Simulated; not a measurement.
A structure of Ir-slab on GaN(0001), H below, bare-slab (a run towards one local minimum of the spacing) (the planes next to the gap being Ga below and Ir above; layers strained to one cell) off equilibrium:

```xyz
37
Lattice="5.5433 0.0000 0.0000 -2.7717 4.8007 0.0000 0.0000 0.0000 33.8820" Properties=species:S:1:pos:R:3 pbc="T T T"
N      0.9239     1.6002    10.0500
N      0.9239     4.8007    10.0500
N     -1.8478     3.2004    10.0500
Ga    -0.9239     4.8007    10.7205
Ga     1.8478     3.2004    10.7205
Ga    -0.9239     1.6002    10.7205
N     -0.9239     4.8007    12.6805
N      1.8478     3.2004    12.6805
N     -0.9239     1.6002    12.6805
Ga     0.9239     1.6002    13.3509
Ga     0.9239     4.8007    13.3509
Ga    -1.8478     3.2004    13.3509
N      0.9239     1.6002    15.3109
N      0.9239     4.8007    15.3109
N     -1.8478     3.2004    15.3109
Ga    -0.9239     4.8007    15.9814
Ga     1.8478     3.2004    15.9814
Ga    -0.9239     1.6002    15.9814
H      0.9239     1.6002     9.0000
H      0.9239     4.8007     9.0000
H     -1.8478     3.2004     9.0000
Ir     0.0000     1.6002    18.2314
Ir    -1.3858     4.0005    18.2314
Ir     2.7717     1.6002    18.2314
Ir     1.3858     4.0005    18.2314
Ir     0.0000     3.2004    20.4484
Ir     1.3858     0.8001    20.4484
Ir     2.7717     3.2004    20.4484
Ir     4.1575     0.8001    20.4484
Ir     1.3858     2.4003    22.6654
Ir     2.7717     0.0000    22.6654
Ir     4.1575     2.4003    22.6654
Ir     5.5433     0.0000    22.6654
Ir     0.0000     1.6002    24.8825
Ir    -1.3858     4.0005    24.8825
Ir     2.7717     1.6002    24.8825
Ir     1.3858     4.0005    24.8825
```

These are PBE+D3(BJ) (plane waves to 420 eV, PAW) values and carry that method's errors. Spin–orbit coupling is left out. Its k-point mesh 7×7×1, Fermi–Dirac width 0.05 eV. A dipole correction is on.

Q: What forces act on the atoms (eV/Å, in the order given)?

A: 
```tsv
atom	Fx	Fy	Fz
N1	0.003	0.000	-0.775
N2	-0.001	0.003	-0.775
N3	-0.002	-0.003	-0.775
Ga4	-0.001	-0.003	0.612
Ga5	-0.002	0.003	0.612
Ga6	0.003	0.000	0.612
N7	-0.006	-0.012	-1.161
N8	-0.008	0.011	-1.161
N9	0.014	0.001	-1.161
Ga10	0.009	-0.001	0.946
Ga11	-0.004	0.008	0.946
Ga12	-0.005	-0.007	0.946
N13	0.178	0.000	-1.581
N14	-0.089	0.154	-1.581
N15	-0.089	-0.154	-1.581
Ga16	0.281	0.494	0.010
Ga17	0.287	-0.490	0.010
Ga18	-0.568	-0.004	0.010
H19	0.001	0.000	0.784
H20	-0.001	0.001	0.784
H21	-0.001	-0.001	0.784
Ir22	-0.036	-0.016	1.396
Ir23	0.004	0.040	1.396
Ir24	0.000	0.000	0.445
Ir25	0.032	-0.023	1.396
Ir26	0.000	0.000	0.325
Ir27	0.106	-0.194	0.267
Ir28	-0.222	0.005	0.267
Ir29	0.115	0.189	0.267
Ir30	-0.032	-0.045	0.161
Ir31	0.055	-0.006	0.161
Ir32	-0.023	0.050	0.161
Ir33	0.000	0.000	0.050
Ir34	-0.014	0.011	-0.702
Ir35	0.017	0.007	-0.702
Ir36	0.000	0.000	-0.691
Ir37	-0.002	-0.018	-0.702
```
